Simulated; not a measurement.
Stackings of CaF2-ML on MoTe2

Shifts are of the upper layer in fractions of its own cell; each row is held in its registry by symmetry or ends near it. The vacuum step is the top level less the bottom one. Sheets (MoTe2 trigonal-prismatic (1H); the planes next to the gap being Te below and F above; CaF2-ML a predicted or substrate-bound sheet, here free; layers strained to one cell).

Level of all geometries and values, gaps included: PBE+D3(BJ) (plane waves to 420 eV, PAW). No spin–orbit coupling; the runs are not spin-polarised; with elements this heavy it can move edges by tenths of an eV. A dipole correction is on.

```csv
registry and contact,space group,spacing (Å),energy over the lowest (meV/Å²),vacuum step (eV),PBE gap (eV)
"antiparallel, shifted by (1/3,2/3); facing F atop Te",P3m1,3.49,6.4,-0.10,1.19
"antiparallel, shifted by (2/3,1/3); facing atoms over hollows or bridges",P3m1,2.94,0.0,+0.10,1.18
"parallel, no shift; facing F atop Te",P3m1,3.49,6.4,-0.09,1.19
"parallel, shifted by (1/3,2/3); facing atoms over hollows or bridges",P3m1,2.98,1.0,-0.04,1.18
```
